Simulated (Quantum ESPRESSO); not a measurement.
Relaxation of cell and atoms of InN (P6_3mc, 12 atoms in the cell) at several settings

```xyz
12
Lattice="3.5207 0.0000 0.0000 -1.7604 3.0491 0.0000 0.0000 0.0000 17.2761" Properties=species:S:1:pos:R:3 pbc="T T T"
In     0.0000     0.0000     0.0000
In     0.0000     0.0000     8.6381
In     1.7604     1.0163    14.3953
In     0.0000     2.0327     5.7573
In     1.7604     1.0163     2.8765
In     0.0000     2.0327    11.5145
N      0.0000     0.0000    15.1097
N      0.0000     0.0000     6.4716
N      1.7604     1.0163    12.2289
N      0.0000     2.0327     3.5908
N      1.7604     1.0163     0.7170
N      0.0000     2.0327     9.3550
```

Base: PBEsol, GBRV 1.5 ultrasoft (PBESOL) pseudopotentials (Quantum ESPRESSO). Its settings: ecutwfc = 40 Ry; ecutrho = 200 Ry; occupations = smearing; smearing = cold; degauss = 0.0073499 Ry; potentials = {In: in_pbesol_v1.4.uspp.F.UPF, N: n_pbesol_v1.2.uspp.F.UPF}; K_POINTS = automatic 6 6 1 0 0 0; conv_thr = 1e-10 Ry; mixing_beta = 0.7. Starting volume 15.45 Å³ per atom.

Each line gives the change from the base single point and the result:

- calculation: scf → vc-relax; tprnfor: true → default; tstress: true → default; press: default → 50 kbar: pressure 5.09 GPa; largest force (vector length) 0.006 eV/Å; final cell a = 3.4773 Å, b = 3.4773 Å, c = 16.9747 Å, α = 90.00°, β = 90.00°, γ = 120.00°; final volume per atom 14.81 Å³; relaxation steps 6.
- calculation: scf → vc-relax; tprnfor: true → default; tstress: true → default; vdw_corr: default → grimme-d3; dftd3_version: default → 4; dftd3_threebody: default → false [DFT, PBEsol-D3(BJ), plane waves, GBRV 1.5 ultrasoft (PBESOL) pseudopotentials]: pressure 0.07 GPa; largest force (vector length) 0.005 eV/Å; final cell a = b = 3.4942 Å, c = 17.0573 Å, α = β = 90.00°, γ = 120.00°; final volume per atom 15.03 Å³; relaxation steps 6.

The starting cell was generated: these elements placed on a structure prototype, without a prior relaxation; it need not be a known phase or ordering of this composition. Its lattice was rescaled by a random factor within 2.5 % of one. The run gives no clean gap (levels at the Fermi energy touch, overlap or are partly filled at this smearing), which alone does not show that the compound is a metal. Without a gap this mesh is coarse (it stands for a supercell whose shortest vector is 17 Å).
